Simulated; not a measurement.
DFT, LDA, plane waves, the program's default PAW files, spin-polarised: Ca3Mn2O7, primitive cell, atoms displaced (from the phase in space group 139, mp-19124) (O7Ca3Mn2), 12 atoms, spin-polarised from a ferromagnetic start (5 μB on Mn), which isn't kept: the runs end antiferromagnetic, with a total moment near 0 and an absolute one of 6.08 μB per cell. Basis and mesh were picked for this test and aren't claimed converged.

* **cell**: 10.05, 10.05, 10.05 Å; 158.3, 158.3, 30.9°
* **distance to the nearest atom**: 1.84 to 2.63 Å
* **task**: single point
* **k mesh**: 4×4×6
* **hamiltonian.xc**: lda
* **kind of files**: paw
* **scf.occupations.method**: fermi_dirac
* **scf.occupations.width**: 0.05 eV
* **output.forces**: true
* **magnetization.spin_polarized**: true
* **binding of workers (--pin)**: off
* **k-point pools (--kpoint-pools)**: 1
* **memory maximum (--max-ram)**: 8GiB
* **accuracy**: medium (default)
* **basis.precision**: auto (default)
* **basis.xc_grid**: 1 (default)
* **scf.eigensolver.kind**: auto (default)
* **scf.convergence.dr2_threshold**: 1e-07 (default)
* **scf.lower_state_search**: light (default)
* **k-points after symmetry (for each spin)**: 52
* **bands at the start**: 68
* **electrons**: 102
* **plane waves at Γ**: 2693
* **cutoff (eV)**: 420
* **FFT grid**: 27×27×72
* **symmetry operations**: 1

One run each.

All on 4 threads. Base settings, kept where nothing else is said: scf.mixing.algorithm = auto (default), scf.mixing.preconditioner = auto (default) (scf.mixing.beta, scf.mixing.ndim, scf.mixing.q_tf not set). The settings tried:
- scf.mixing.preconditioner = kerker
- scf.mixing.algorithm = msr1
- scf.mixing.ndim = 4
- scf.mixing.algorithm = broyden, scf.mixing.beta = 0.7
- scf.mixing.preconditioner = resta
- scf.mixing.preconditioner = kerker_dos
- scf.mixing.algorithm = broyden, scf.mixing.beta = 0.3
- scf.mixing.ndim = 16
- scf.mixing.algorithm = broyden
- scf.mixing.preconditioner = none
- scf.mixing.preconditioner = local_kerker
- scf.mixing.algorithm = broyden, scf.mixing.preconditioner = kerker, scf.mixing.q_tf = 0.5 1/Å
- the base settings
- scf.mixing.algorithm = anderson
- scf.mixing.algorithm = anderson, scf.mixing.ndim = 16
- scf.mixing.algorithm = anderson, scf.mixing.ndim = 4
- scf.mixing.algorithm = broyden, scf.mixing.preconditioner = kerker
- scf.mixing.algorithm = broyden, scf.mixing.beta = 1
- scf.mixing.preconditioner = ldos
- scf.mixing.algorithm = broyden, scf.mixing.beta = 0.1
- scf.mixing.algorithm = broyden, scf.mixing.preconditioner = none
- scf.mixing.algorithm = anderson, scf.mixing.ndim = 1

Name the extremes by SCF iterations: fewest, most, and any that don't converge.

Fewest SCF iterations, with those close behind: scf.mixing.preconditioner = ldos (21); scf.mixing.preconditioner = local_kerker (22); the base settings (23); scf.mixing.algorithm = msr1 (23); scf.mixing.algorithm = broyden, scf.mixing.beta = 0.7 (23); scf.mixing.ndim = 16 (23); scf.mixing.preconditioner = kerker_dos (24); scf.mixing.ndim = 4 (24). Most among those that reach the base run's result: scf.mixing.algorithm = anderson, scf.mixing.ndim = 1 (55); scf.mixing.algorithm = broyden, scf.mixing.beta = 0.1 (51). All converged. In the base run the program took: scf.mixing.algorithm MSR1, scf.eigensolver.kind band_cg, --slots 4.

```tsv
setting	SCF iterations	applications of H to a band	end
scf.mixing.preconditioner = ldos	21	277306	converged, no check of stability
scf.mixing.preconditioner = local_kerker	22	296254	converged, no check of stability
the base settings	23	314436	converged, no check of stability
scf.mixing.algorithm = msr1	23	314436	converged
scf.mixing.algorithm = broyden, scf.mixing.beta = 0.7	23	313672	converged, no check of stability
scf.mixing.ndim = 16	23	312620	converged, no check of stability
scf.mixing.preconditioner = kerker_dos	24	324777	converged, no check of stability
scf.mixing.ndim = 4	24	328780	converged, no check of stability
scf.mixing.algorithm = broyden	25	316929	converged, no check of stability
scf.mixing.algorithm = anderson	25	316897	converged, no check of stability
scf.mixing.algorithm = broyden, scf.mixing.beta = 0.3	25	316929	converged, no check of stability
scf.mixing.algorithm = broyden, scf.mixing.beta = 1	25	351733	converged, no check of stability
scf.mixing.algorithm = anderson, scf.mixing.ndim = 4	25	309174	converged, no check of stability
scf.mixing.algorithm = anderson, scf.mixing.ndim = 16	25	317833	converged, no check of stability
scf.mixing.algorithm = broyden, scf.mixing.preconditioner = kerker, scf.mixing.q_tf = 0.5 1/Å	25	338042	converged, no check of stability
scf.mixing.preconditioner = kerker	27	328512	converged, no check of stability
scf.mixing.algorithm = broyden, scf.mixing.preconditioner = none	27	357405	converged, no check of stability
scf.mixing.preconditioner = none	29	384908	converged, no check of stability
scf.mixing.preconditioner = resta	29	384908	converged, no check of stability
scf.mixing.algorithm = broyden, scf.mixing.preconditioner = kerker	32	378384	converged, no check of stability
scf.mixing.algorithm = broyden, scf.mixing.beta = 0.1	51	556121	converged, no check of stability
scf.mixing.algorithm = anderson, scf.mixing.ndim = 1	55	467517	converged, no check of stability
```

4 planned settings were not run, for want of time.

Keys are those of the program.
